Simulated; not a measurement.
System: YOF (P4/nmm, No. 129, 6 atoms in the cell; start mp-10219). Method: PBEsol (plane waves, PAW).

Run with plane-wave cutoff 500 eV, 10×10×8 k mesh (along the axes of the cell as run), Fermi–Dirac smearing 0.05 eV, scalar-relativistic PAW data made under PBE.

Cell (relaxed at this level):

```
YFO
1.0
    3.81090     0.00000     0.00000
    0.00000     3.81090     0.00000
    0.00000     0.00000     5.42193
Y O F
2 2 2
Cartesian
  1.90545   0.00000   3.85707
  0.00000   1.90545   1.56485
  0.00000   0.00000   2.71096
  1.90545   1.90545   2.71096
  1.90545   1.90545   0.00000
  0.00000   0.00000   0.00000
```

### Question
Predict the band gap.

### Answer

- band gap = 5.04 eV (on the SCF k mesh)

Note: the relaxation could not lower the start's symmetry, so the cell can be a saddle point above a distorted one.

Spin–orbit coupling is not included.

The computed numbers hold no vibrational or temperature effects.

It cost roughly 90 core-seconds of CPU time.

A start named mp-… is a Materials Project structure, which need not be a measured phase.
